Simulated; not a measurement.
metastable polar orthorhombic ZrO2: the defect O vacancy + Gd on the Zr site + Gd on the Zr site

Calculation: PBE, PAW (plane waves to 420 eV). A 2×2×2 supercell of 96 sites was used; the energies come from a 2×2×2 shifted sampling of its zone. Sites at the start: the O(1,3-fold) site; Zr 2.04 Å away; Zr 2.16 Å away. Energies of charged states are corrected for periodic images (point charge plus alignment at distant sites). Dielectric constants: PBE linear response of the host. These values are not converged in cell size to better than tenths of an eV.  Spin–orbit coupling is left out, and no Hubbard U is applied to the open shells. Each state is the lowest found from its start.

| charge | moment (μB) | point group | largest move off a lattice site (Å) | image correction with alignment (eV) |
|---|---|---|---|---|
| +1† | 13.0 | – | 0.38 | 0.14 |
| 0 | 14.0 | C1 | 0.37 | 0.00 |
| −1 | 13.0 | C1 | 0.22 | -0.04 |

† Not settled in this cell, so no level is given: charge +1: carriers not clearly localised, level within 0.1 eV of a band edge or past it.

Point groups are those of the whole cell at tolerances of 0.03 and 0.1 Å ("near" where only the looser one holds); none is given for unsettled states.

Starting moments that weren't kept: charge +1 began with 7 μB and ended with 13.0; charge 0 began with 6 μB and ended with 14.0; charge −1 began with 7 μB and ended with 13.0.

Transition levels above the valence-band maximum: ε(0/−1) = 2.99 eV. With a charge missing or unsettled, these needn't be thermodynamic levels.

Flagged in the runs: a host whose relaxation on this sampling wasn't shown to rest.

All states together cost around 8 core-hours (rough).
